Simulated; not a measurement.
# Mg2Sn: Sn → Ti

Take Mg₂Sn in the cubic Laves (MgCu2 type) structure (space group Fd-3m, No. 227; a = 8.238 Å) as the base. This is a hypothetical form: real Mg₂Sn has the antifluorite structure (Fm-3m) and is a narrow-gap semiconductor, so the zero gap below belongs to the Laves form only.

Modification: Ti takes the place of Sn on all its sites, then cell and atoms are relaxed.

Computed with an electronic-structure code, PBEsol, PAW, cutoff 420 eV, spin-orbit coupling left out. k-mesh 10×10×10 (Γ-centred); smearing 0.05 eV (Fermi–Dirac).

| quantity | base | changed | shift |
|---|---|---|---|
| volume per atom | 23.30 Å³ | 19.96 Å³ | -3.332 Å³ |
| density | 3.98 g/cm³ | 2.67 g/cm³ | -1.301 g/cm³ |
| space group | Fd-3m (No. 227) | Fd-3m (No. 227) | – |
| shortest interatomic distance | 291.3 pm | 276.7 pm | -14.6 pm |
| band gap | zero | zero | – |

Final structure:

```
Mg2Ti
1.0
    0.00000     3.91256     3.91256
    3.91256     0.00000     3.91256
    3.91256     3.91256     0.00000
Ti Mg
2 4
Direct
  0.00000   0.00000   0.00000
  0.25000   0.25000   0.25000
  0.62500   0.62500   0.62500
  0.12500   0.62500   0.62500
  0.62500   0.62500   0.12500
  0.62500   0.12500   0.62500
```

No phonon test of stability was made. As relaxed here, Mg2Ti is a hypothetical phase, not in the database extracts checked. All final runs are without spin polarisation. Mg2Ti has a high density of states at the Fermi level and may be magnetic at this level.
